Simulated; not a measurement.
Structures of equal composition on the (111)B surface of zinc-blende InP (P plane on top): 2x2 Mg adatom at H3; 2x2 Mg adatom at T4. The slabs share one bottom face, and each structure is named by its start. These are constructed structures in small cells; real faces may alloy, dewet or reconstruct in larger ones, and not all known structures of the face are among them. Slabs of about 14 Å, Fermi-Dirac smearing of 0.025 eV. Bottom of the slabs: H caps on 3 of the 4 sites of a 2x2 cell. Relaxed from the named starts with such symmetry as they have, on meshes of like density; energies extrapolated to zero smearing; spin only where a row says so; no spin-orbit coupling, no U. Brackets mark spin-polarised runs, whose order is one that fits the cell. Where a second, spin-polarised start was run, the lower counts.

All values below come from r2SCAN, at the PBE geometry (plane waves to 500 eV, PAW).

Question: Rank these by energy per 1x1 cell (lowest first), as r2SCAN, at the PBE geometry gives it.

Answer: 2x2 Mg adatom at H3 (0.000 eV [spin, 1.0 μB a 2x2 cell], gap 0.54 eV on the mesh), 2x2 Mg adatom at T4 (0.118 eV (3 Mg–P bonds formed) [spin, 1.0 μB a 2x2 cell], gap 0.39 eV on the mesh)
